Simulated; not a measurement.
A periodic model of amorphous Si₄₅N₆₀:

```xyz
105
Lattice="10.5145 0.0694 -0.1492 0.0694 10.5189 -0.1127 -0.1492 -0.1127 10.5557" Properties=species:S:1:pos:R:3 pbc="T T T"
Si     0.1740     3.1795     2.9127
Si    10.2577     5.8369     9.1989
Si     6.9319     8.5571     2.9197
Si    10.2866     9.5966     6.6006
Si     2.2236     1.4426     0.7611
Si     3.5635     3.7585     9.9486
Si     5.7275     8.8171     6.2035
Si     9.0430     3.2549     8.5764
Si     8.0838     8.2906     8.4159
Si     0.4850     9.6491     9.5570
Si     3.6873     6.5082     0.2533
Si     0.1722     0.3270     1.9920
Si     6.2720     0.5904     4.1000
Si     8.0999     1.6817     2.0349
Si     0.6341     6.5401     6.6337
Si     4.1026     0.1498     2.9389
Si     9.0296    10.4299     4.2118
Si     8.1238     4.4559     2.6486
Si     8.2908     1.4219     7.1311
Si     6.8135     3.6812    -0.0490
Si     5.7687     3.3499     7.6621
Si     0.0943     3.1958     6.1910
Si     1.4383     3.2570     8.7962
Si     4.6927     3.2029     4.5135
Si     5.1055     1.1790     6.6809
Si     2.6114     5.9811     8.1106
Si     9.1719     5.3509     4.6938
Si     7.3783     5.6939     8.4254
Si     3.3935     7.8151     5.9274
Si     1.6296     9.9989     4.5701
Si     2.0895     2.1195     3.8718
Si     8.3780     7.9429     5.5621
Si     6.8545     4.9869     5.4264
Si     6.6307     6.6213     1.4024
Si     7.9673     0.7642    10.0995
Si     5.1301     7.6226     9.4815
Si     4.9992     6.3775     3.9609
Si     3.5970     9.3336     0.7125
Si     2.5819     7.7550     3.1402
Si     0.1795     5.8982     2.1825
Si     0.9380     7.6450     0.8132
Si     8.6801     9.1307     0.5200
Si     3.6580     9.7874     8.4198
Si     2.8482     4.7288     2.5339
Si     1.9788     0.7816     7.4390
N      9.3074     5.6919     2.9767
N      3.4656     4.8803     0.8432
N      4.4838     9.2317     9.8157
N      8.8799     6.5581     8.4241
N      0.5494     2.6431     4.5812
N      1.2157     2.3468     7.3440
N      2.4390     6.5120     6.4598
N      7.1998     2.0427     0.5468
N      6.3036     6.9508     3.0453
N      3.4753     9.0251     2.4010
N      7.7677     4.1749     9.3171
N      7.7026     9.6106     9.6792
N      9.0536     2.9689     6.8176
N      5.8649     9.9182     2.8544
N      7.7694     8.0383     1.4335
N      5.2421     7.1397     0.5858
N      6.5394     4.8123     7.1266
N      0.1465     6.1475     0.4704
N      4.7524     2.8271     6.2290
N      2.3300     2.4880    10.1084
N      7.9596     6.3307     5.4092
N      0.9587     6.4699     8.3659
N      1.1293     4.5371     2.4932
N      0.9721     0.2990     0.4525
N      2.7867     0.6094     4.1863
N      5.3914     4.8032     4.5180
N     10.1196     7.9676     5.8966
N      3.7268     0.7678     7.6451
N      2.7215     4.3367     8.5464
N      1.1970     1.8675     2.2652
N      3.6042     0.5957     1.2728
N      1.2180    10.3060     6.1927
N      4.2542     8.6949     7.2024
N     -0.0594     4.0185     9.1444
N      9.8617     9.3309     8.2034
N      5.2222     3.5222     9.4647
N      6.5740     1.7253     7.5210
N      8.8624     1.5385     8.8708
N      7.3672     8.5938     6.8213
N      2.3501     8.4556     4.6907
N      4.9694     7.5450     5.2187
N      9.1116     3.0978     2.1154
N      7.0044     4.8533     1.3305
N      6.6526     7.1947     8.9200
N      5.7654    10.4546     5.5325
N      3.4400     6.2417     3.1915
N     10.3138     8.8150     0.0987
N      0.1251    10.2201     3.5334
N      2.5372     7.8911     0.2935
N      1.9632    10.1005     8.6776
N      9.0209     0.2187     6.0496
N      0.0110     5.0203     5.9145
N      8.9690     0.3614     1.2504
N      3.1955     3.4222     3.6250
N      3.8801     6.4964     9.0872
N      7.8920     1.0950     3.6574
N      8.1223     8.9250     4.1382
N      7.9514     4.0911     4.3741
N      1.0141     7.3727     2.5128
N      5.1857     1.7879     3.6309
```

All values below come from PBE, scalar-relativistic without spin-orbit coupling (plane waves to 420 eV, PAW).

It comes from a melt-quench run on a machine-learned potential (CHGNet), relaxed afterwards by DFT. N atoms were pushed apart under 1.9 Å during the dynamics, to hinder bonds among them. The hot cell started wider than the set density and was brought back towards it in steps. It is the lowest in DFT energy of 2 quenches. It is a model cell: composition and starting density were chosen by hand, and all elements were melted together. No dispersion term was used. Its density started from a set value of 2.99 and ended at 2.99 g/cm³. The simulated quench (nominally 300 K/ps over its main leg) is rapid and tends to freeze in more defects than a deposited or slowly cooled glass has. Values belong to this one cell and scatter from quench to quench. The volume was held where the preparation left it and the shape relaxed, at a PBE pressure of 2.1 GPa. Stress components on the final sampling reach 2.1 GPa.

Neighbours within Si-Si 2.60 Å, Si-N 2.18 Å, N-N 1.70 Å count as bonded. Two cations that share two anions don't count as bonded, nor two that share one unless they lie closer than Si-Si 2.38 Å.

**Question.** Give the coordination numbers, mean bond lengths and angles.

**Answer.** 
- Mean coordination of Si by anions = 4.04 (43 with 4, 2 with 5)
- Mean coordination of N = 3.03 (58 with 3, 2 with 4)
- Mean Si-N bond = 1.762 Å (spread 0.060 Å, 182 counted)
- Bond angle at Si = mean 109.1°, spread 14.4°
- Bond angle at N = mean 116.3°, spread 16.8°

**Question.** Which atoms depart from the most common coordination of their element?

**Answer.** Si9 has 5 (N84 1.77 Å, N57 1.87 Å, N89 1.87 Å, N49 1.91 Å, N80 2.07 Å); Si16 has 5 (N76 1.80 Å, N55 1.84 Å, N59 1.85 Å, N70 1.87 Å, N105 2.08 Å); N75 has 4 (Si1 1.79 Å, Si31 1.86 Å, Si5 1.87 Å, Si12 1.87 Å); N98 has 4 (Si14 1.76 Å, Si12 1.82 Å, Si42 1.89 Å, Si35 1.98 Å).

**Question.** List the pairs of like atoms that count as bonded by the rules above.

**Answer.** There are none by these rules.
